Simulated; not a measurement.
Starting structure for the (100) surface of theta Al2O3 (a metastable polymorph) in its 1x1 cell (cut with top plane Al + 2 O, bottom plane Al + 2 O), outermost plane spacing 0.16 Å in the ideal cut.

```
CELL_PARAMETERS angstrom
      2.94090     0.00000     0.00000
      0.00000     5.67115     0.00000
      0.00000     0.00000    32.00000
ATOMIC_POSITIONS crystal
  O  0.50000 0.73402 0.25627
  O  0.50000 0.28230 0.26116
  Al 0.00000 0.49134 0.26198
  Al 0.50000 0.00476 0.28650
  O  0.00000 0.99495 0.31728
  O  0.00000 0.51510 0.32091
  Al 0.50000 0.50529 0.35169
  Al 0.00000 0.01871 0.37621
  O  0.50000 0.22775 0.37703
  O  0.50000 0.77603 0.38192
  O  0.00000 0.98905 0.43718
  O  0.00000 0.53733 0.44207
  Al 0.50000 0.74637 0.44289
  Al 0.00000 0.25979 0.46741
  O  0.50000 0.24998 0.49818
  O  0.50000 0.77013 0.50182
  Al 0.00000 0.76031 0.53259
  Al 0.50000 0.27374 0.55711
  O  0.00000 0.48277 0.55793
  O  0.00000 0.03105 0.56282
  O  0.50000 0.24407 0.61808
  O  0.50000 0.79235 0.62297
  Al 0.00000 0.00139 0.62379
  Al 0.50000 0.51481 0.64831
  O  0.00000 0.50500 0.67909
  O  0.00000 0.02515 0.68272
  Al 0.50000 0.01534 0.71350
  Al 0.00000 0.52876 0.73802
  O  0.50000 0.73780 0.73884
  O  0.50000 0.28608 0.74373
```

The numbers are results of PBE (plane waves to 420 eV, PAW), not measurements.

Model: 30-atom slab, Al12O18, 15.6 Å thick at the start, 9x5x1 mesh, Fermi-Dirac 0.025 eV, dipole correction, all atoms relaxed; held to the start's symmetry, so lower structures may exist; no spin, no spin-orbit, no U.

**Question.** Which atoms move most when this structure relaxes, how far, and what energy is gained?

**Answer.** the energy falls by 0.64 eV. Moves over a fifth of the largest (Å, atoms counted from 1):

```csv
atom,Δx,Δy,Δz
Al3,0.00,0.08,0.13
Al28,0.00,-0.08,-0.13
O1,0.00,-0.07,0.05
O2,0.00,0.03,-0.08
O6,0.00,-0.03,0.08
O25,0.00,0.03,-0.08
O29,0.00,-0.03,0.08
O30,0.00,0.07,-0.05
Al4,0.00,-0.01,-0.07
Al27,0.00,0.01,0.07
Al7,0.00,-0.01,0.07
Al24,0.00,0.01,-0.07
O5,0.00,0.03,-0.04
O26,0.00,-0.03,0.04
O9,0.00,-0.02,0.03
O22,0.00,0.02,-0.03
```

Path of the relaxation:

```json
[
 {"step": "1", "E − E_final (eV)": "0.642", "largest force component (eV/Å)": "1.899"},
 {"step": "2", "E − E_final (eV)": "0.119", "largest force component (eV/Å)": "0.979"},
 {"step": "3", "E − E_final (eV)": "0.004", "largest force component (eV/Å)": "0.115"},
 {"step": "4", "E − E_final (eV)": "0.000", "largest force component (eV/Å)": "0.051"},
 {"step": "5", "E − E_final (eV)": "0.000", "largest force component (eV/Å)": "0.031"},
 {"step": "6", "E − E_final (eV)": "0.000", "largest force component (eV/Å)": "0.005"}
]
```
